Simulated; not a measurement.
# A computed series for SrO: response to strain

Start from SrO in the rock salt structure (space group Fm-3m, No. 225).

```
CELL_PARAMETERS angstrom
      0.00000     2.56121     2.56121
      2.56121     0.00000     2.56121
      2.56121     2.56121     0.00000
ATOMIC_POSITIONS crystal
  Sr 0.00000 0.00000 0.00000
  O  0.50000 0.50000 0.50000
```

Cartesian axes are those of the cell as printed.

Strains are applied to the cell and any free atomic positions relax.

Calculations: PBEsol, PAW, 420 eV (no SOC).

Candidates:
(a) uniaxial strain ε_zz = +2.50 %
(b) uniaxial strain ε_zz = +1.50 %
(c) uniaxial strain ε_zz = +3.00 %
(d) uniaxial strain ε_zz = −0.50 %
(e) uniaxial strain ε_zz = −1.00 %

Notes on the quantities. energy relative to the base: free energy F.

Question: Order them by energy relative to the base, lowest first.

Answer: (d) uniaxial strain ε_zz = −0.50 % (+0.2 meV/atom), (e) uniaxial strain ε_zz = −1.00 % (+1.0 meV/atom), (b) uniaxial strain ε_zz = +1.50 % (+2.0 meV/atom), (a) uniaxial strain ε_zz = +2.50 % (+5.4 meV/atom), (c) uniaxial strain ε_zz = +3.00 % (+7.6 meV/atom)

No phonon test of stability was made.
